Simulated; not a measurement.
Start of a relaxation of ScSi (1 1 0) on silicon (0 0 1) (film strained to the substrate, started from cuts of the bulks and a machine-learned relaxation; slabs Si48 and Sc18Si18, which can lie off the formulas), prepared with a machine-learned potential:

```yaml
crystal:
  lattice:
    - [5.47000, 0.00000, -0.02150]
    - [5.47000, 10.94000, 0.03518]
    - [1.02137, 1.75304, 28.60456]
  atoms:
    - { symbol: Si, position: [0.03094, 0.98515, 0.06832] }
    - { symbol: Si, position: [0.25311, 0.24182, 0.06817] }
    - { symbol: Si, position: [0.50039, 0.49359, 0.07339] }
    - { symbol: Si, position: [0.77608, 0.74410, 0.08031] }
    - { symbol: Si, position: [0.13947, 0.12266, 0.01737] }
    - { symbol: Si, position: [0.29620, 0.40719, 0.02609] }
    - { symbol: Si, position: [0.54851, 0.66392, 0.03941] }
    - { symbol: Si, position: [0.07102, 0.80121, 0.03618] }
    - { symbol: Si, position: [0.51616, 0.97791, 0.16962] }
    - { symbol: Si, position: [0.75941, 0.22074, 0.16756] }
    - { symbol: Si, position: [0.00677, 0.46758, 0.17045] }
    - { symbol: Si, position: [0.26417, 0.72397, 0.17134] }
    - { symbol: Si, position: [0.63688, 0.10630, 0.11639] }
    - { symbol: Si, position: [0.88390, 0.35320, 0.11899] }
    - { symbol: Si, position: [0.14090, 0.60034, 0.12618] }
    - { symbol: Si, position: [0.38635, 0.86287, 0.12357] }
    - { symbol: Si, position: [0.01528, 0.95616, 0.26551] }
    - { symbol: Si, position: [0.26289, 0.20485, 0.26540] }
    - { symbol: Si, position: [0.51184, 0.45445, 0.26561] }
    - { symbol: Si, position: [0.76452, 0.70518, 0.26580] }
    - { symbol: Si, position: [0.13539, 0.09064, 0.21686] }
    - { symbol: Si, position: [0.38792, 0.33671, 0.21714] }
    - { symbol: Si, position: [0.63730, 0.58805, 0.21850] }
    - { symbol: Si, position: [0.88722, 0.84052, 0.21817] }
    - { symbol: Si, position: [0.51980, 0.93658, 0.36103] }
    - { symbol: Si, position: [0.76381, 0.18903, 0.36098] }
    - { symbol: Si, position: [0.01663, 0.43792, 0.36149] }
    - { symbol: Si, position: [0.26593, 0.68758, 0.36156] }
    - { symbol: Si, position: [0.63994, 0.07172, 0.31321] }
    - { symbol: Si, position: [0.88896, 0.32185, 0.31332] }
    - { symbol: Si, position: [0.13949, 0.57140, 0.31366] }
    - { symbol: Si, position: [0.39010, 0.82145, 0.31348] }
    - { symbol: Si, position: [0.02604, 0.92115, 0.45593] }
    - { symbol: Si, position: [0.26708, 0.16898, 0.45562] }
    - { symbol: Si, position: [0.52283, 0.42547, 0.45901] }
    - { symbol: Si, position: [0.76898, 0.66394, 0.45938] }
    - { symbol: Si, position: [0.14263, 0.05451, 0.40759] }
    - { symbol: Si, position: [0.39338, 0.30614, 0.40956] }
    - { symbol: Si, position: [0.64267, 0.55457, 0.40925] }
    - { symbol: Si, position: [0.89274, 0.80194, 0.40985] }
    - { symbol: Si, position: [0.63355, 0.86562, 0.54388] }
    - { symbol: Si, position: [0.66608, 0.19375, 0.54108] }
    - { symbol: Si, position: [0.18625, 0.34787, 0.55310] }
    - { symbol: Si, position: [0.12021, 0.70284, 0.55139] }
    - { symbol: Si, position: [0.64612, 0.03586, 0.50201] }
    - { symbol: Si, position: [0.91002, 0.29142, 0.50477] }
    - { symbol: Si, position: [0.14830, 0.53401, 0.51133] }
    - { symbol: Si, position: [0.38759, 0.78310, 0.50543] }
    - { symbol: Sc, position: [0.52001, 0.17433, 0.62878] }
    - { symbol: Sc, position: [0.19831, 0.50907, 0.61948] }
    - { symbol: Sc, position: [0.86885, 0.83716, 0.62829] }
    - { symbol: Sc, position: [0.46944, 0.99025, 0.71357] }
    - { symbol: Sc, position: [0.13051, 0.32827, 0.71210] }
    - { symbol: Sc, position: [0.80703, 0.65495, 0.71209] }
    - { symbol: Sc, position: [0.79779, 0.15317, 0.74884] }
    - { symbol: Sc, position: [0.47216, 0.48475, 0.74847] }
    - { symbol: Sc, position: [0.13573, 0.81628, 0.74908] }
    - { symbol: Sc, position: [0.74732, 0.96727, 0.84154] }
    - { symbol: Sc, position: [0.40859, 0.30299, 0.84170] }
    - { symbol: Sc, position: [0.07621, 0.63455, 0.84196] }
    - { symbol: Sc, position: [0.07927, 0.13001, 0.87743] }
    - { symbol: Sc, position: [0.74066, 0.46146, 0.87872] }
    - { symbol: Sc, position: [0.40804, 0.79502, 0.87903] }
    - { symbol: Sc, position: [0.01532, 0.95645, 0.96426] }
    - { symbol: Sc, position: [0.68440, 0.27791, 0.96485] }
    - { symbol: Sc, position: [0.33409, 0.60829, 0.96760] }
    - { symbol: Si, position: [0.03919, 0.16763, 0.65771] }
    - { symbol: Si, position: [0.71115, 0.50220, 0.65498] }
    - { symbol: Si, position: [0.38022, 0.83289, 0.65791] }
    - { symbol: Si, position: [0.95698, 0.99693, 0.67827] }
    - { symbol: Si, position: [0.61665, 0.33421, 0.67674] }
    - { symbol: Si, position: [0.29295, 0.66093, 0.67792] }
    - { symbol: Si, position: [0.32306, 0.14612, 0.78566] }
    - { symbol: Si, position: [0.99312, 0.47880, 0.78571] }
    - { symbol: Si, position: [0.65948, 0.80980, 0.78593] }
    - { symbol: Si, position: [0.22319, 0.97434, 0.80490] }
    - { symbol: Si, position: [0.88681, 0.30955, 0.80487] }
    - { symbol: Si, position: [0.55433, 0.64073, 0.80548] }
    - { symbol: Si, position: [0.59125, 0.12465, 0.91131] }
    - { symbol: Si, position: [0.25332, 0.45521, 0.91221] }
    - { symbol: Si, position: [0.92253, 0.78920, 0.91314] }
    - { symbol: Si, position: [0.50679, 0.95391, 0.93392] }
    - { symbol: Si, position: [0.16685, 0.28380, 0.93529] }
    - { symbol: Si, position: [0.82467, 0.61862, 0.93358] }
```

All values below come from PBE (plane waves to 420 eV, PAW). No spin–orbit coupling; the runs are not spin-polarised. Its k-point mesh 5×3×1, Fermi–Dirac width 0.05 eV.

Held fixed: cell quantities a, b, gamma; free forces relaxed under 0.04 eV/Å.

Q: What does it relax into, and how much energy is released?

A: The energy falls by 2.040 eV, and the end has space group P1.

```yaml
crystal:
  lattice:
    - [5.47004, -0.00003, 0.00399]
    - [5.46989, 10.94007, -0.03083]
    - [1.15409, 1.51457, 28.45860]
  atoms:
    - { symbol: Si, position: [0.07121, 0.97757, 0.06934] }
    - { symbol: Si, position: [0.30670, 0.21682, 0.06514] }
    - { symbol: Si, position: [0.54516, 0.47209, 0.07079] }
    - { symbol: Si, position: [0.82427, 0.71703, 0.07545] }
    - { symbol: Si, position: [0.16480, 0.11228, 0.01059] }
    - { symbol: Si, position: [0.25660, 0.40993, 0.02823] }
    - { symbol: Si, position: [0.80134, 0.57227, 0.02764] }
    - { symbol: Si, position: [0.09979, 0.79733, 0.03834] }
    - { symbol: Si, position: [0.55757, 0.95620, 0.16552] }
    - { symbol: Si, position: [0.79663, 0.20495, 0.16585] }
    - { symbol: Si, position: [0.05775, 0.44869, 0.16603] }
    - { symbol: Si, position: [0.30666, 0.70795, 0.16903] }
    - { symbol: Si, position: [0.67692, 0.08972, 0.11576] }
    - { symbol: Si, position: [0.92855, 0.33201, 0.11591] }
    - { symbol: Si, position: [0.18844, 0.58665, 0.12354] }
    - { symbol: Si, position: [0.42853, 0.83795, 0.11841] }
    - { symbol: Si, position: [0.04713, 0.94499, 0.26279] }
    - { symbol: Si, position: [0.29551, 0.18994, 0.26275] }
    - { symbol: Si, position: [0.54697, 0.44279, 0.26240] }
    - { symbol: Si, position: [0.79817, 0.69150, 0.26273] }
    - { symbol: Si, position: [0.17470, 0.07430, 0.21311] }
    - { symbol: Si, position: [0.42442, 0.32156, 0.21530] }
    - { symbol: Si, position: [0.68170, 0.57207, 0.21447] }
    - { symbol: Si, position: [0.92293, 0.82643, 0.21560] }
    - { symbol: Si, position: [0.54658, 0.92624, 0.35866] }
    - { symbol: Si, position: [0.78118, 0.18320, 0.35856] }
    - { symbol: Si, position: [0.04602, 0.42802, 0.35879] }
    - { symbol: Si, position: [0.28194, 0.68165, 0.35889] }
    - { symbol: Si, position: [0.66736, 0.06110, 0.31104] }
    - { symbol: Si, position: [0.91845, 0.31115, 0.31052] }
    - { symbol: Si, position: [0.16896, 0.56121, 0.31070] }
    - { symbol: Si, position: [0.41667, 0.81087, 0.31051] }
    - { symbol: Si, position: [0.03629, 0.92036, 0.45290] }
    - { symbol: Si, position: [0.27676, 0.16479, 0.45305] }
    - { symbol: Si, position: [0.53997, 0.42375, 0.45653] }
    - { symbol: Si, position: [0.77378, 0.65942, 0.45650] }
    - { symbol: Si, position: [0.15980, 0.04929, 0.40349] }
    - { symbol: Si, position: [0.41315, 0.30087, 0.40944] }
    - { symbol: Si, position: [0.65984, 0.54897, 0.40431] }
    - { symbol: Si, position: [0.90728, 0.79516, 0.40953] }
    - { symbol: Si, position: [0.61717, 0.87111, 0.54394] }
    - { symbol: Si, position: [0.68107, 0.19024, 0.54262] }
    - { symbol: Si, position: [0.18160, 0.35208, 0.55172] }
    - { symbol: Si, position: [0.11588, 0.70606, 0.54805] }
    - { symbol: Si, position: [0.65239, 0.03577, 0.49958] }
    - { symbol: Si, position: [0.91833, 0.28918, 0.50321] }
    - { symbol: Si, position: [0.15183, 0.53386, 0.50571] }
    - { symbol: Si, position: [0.38897, 0.78408, 0.50274] }
    - { symbol: Sc, position: [0.48489, 0.18740, 0.62669] }
    - { symbol: Sc, position: [0.17753, 0.51967, 0.61713] }
    - { symbol: Sc, position: [0.84925, 0.84037, 0.62555] }
    - { symbol: Sc, position: [0.41596, 0.00224, 0.71562] }
    - { symbol: Sc, position: [0.08779, 0.33703, 0.71477] }
    - { symbol: Sc, position: [0.75316, 0.67011, 0.71523] }
    - { symbol: Sc, position: [0.76975, 0.16562, 0.75272] }
    - { symbol: Sc, position: [0.44403, 0.49832, 0.75325] }
    - { symbol: Sc, position: [0.10391, 0.83037, 0.75420] }
    - { symbol: Sc, position: [0.69342, 0.98317, 0.84633] }
    - { symbol: Sc, position: [0.36206, 0.31988, 0.84396] }
    - { symbol: Sc, position: [0.02599, 0.65612, 0.84520] }
    - { symbol: Sc, position: [0.03879, 0.14902, 0.88203] }
    - { symbol: Sc, position: [0.71823, 0.47938, 0.88209] }
    - { symbol: Sc, position: [0.37442, 0.81410, 0.88532] }
    - { symbol: Sc, position: [0.95204, 0.97882, 0.97210] }
    - { symbol: Sc, position: [0.65709, 0.29519, 0.96955] }
    - { symbol: Sc, position: [0.30635, 0.62179, 0.97716] }
    - { symbol: Si, position: [0.99348, 0.17608, 0.65601] }
    - { symbol: Si, position: [0.67044, 0.51454, 0.65361] }
    - { symbol: Si, position: [0.33667, 0.84255, 0.65611] }
    - { symbol: Si, position: [0.90344, 0.00610, 0.68037] }
    - { symbol: Si, position: [0.57340, 0.34522, 0.67919] }
    - { symbol: Si, position: [0.24243, 0.67188, 0.68157] }
    - { symbol: Si, position: [0.28838, 0.15897, 0.78804] }
    - { symbol: Si, position: [0.95722, 0.49432, 0.78770] }
    - { symbol: Si, position: [0.61781, 0.82745, 0.78851] }
    - { symbol: Si, position: [0.17350, 0.99021, 0.81064] }
    - { symbol: Si, position: [0.84762, 0.32380, 0.80904] }
    - { symbol: Si, position: [0.51432, 0.65772, 0.81082] }
    - { symbol: Si, position: [0.55264, 0.14562, 0.91597] }
    - { symbol: Si, position: [0.23480, 0.47661, 0.91507] }
    - { symbol: Si, position: [0.88916, 0.80761, 0.92234] }
    - { symbol: Si, position: [0.45107, 0.97597, 0.94422] }
    - { symbol: Si, position: [0.13107, 0.31085, 0.94027] }
    - { symbol: Si, position: [0.79217, 0.63397, 0.94349] }
```
